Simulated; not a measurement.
Antifluorite K2O, treated with PBE0-D3(BJ) (PAW).

Settings: plane-wave cutoff 460 eV, 8×8×8 k mesh, Fermi–Dirac smearing 0.01 eV, scalar-relativistic PAW data made under PBE.

Computed at the level's own relaxed cell.

```yaml
crystal:
  lattice:
    - [0.00000, 3.13493, 3.13493]
    - [3.13493, 0.00000, 3.13493]
    - [3.13493, 3.13493, 0.00000]
  atoms:
    - { symbol: K, position: [0.25000, 0.25000, 0.25000] }
    - { symbol: K, position: [0.75000, 0.75000, 0.75000] }
    - { symbol: O, position: [0.00000, 0.00000, 0.00000] }
```

Task: List the 11 lowest band energies at Γ above −25 eV (eV, relative to the valence band maximum), grouping those that round alike.

Result: At Γ: -15.85, -14.06 (×3), -13.23 (×3), -0.59 (×3), 4.06.

Note: the run warned that its exchange threshold was loose for the stress.
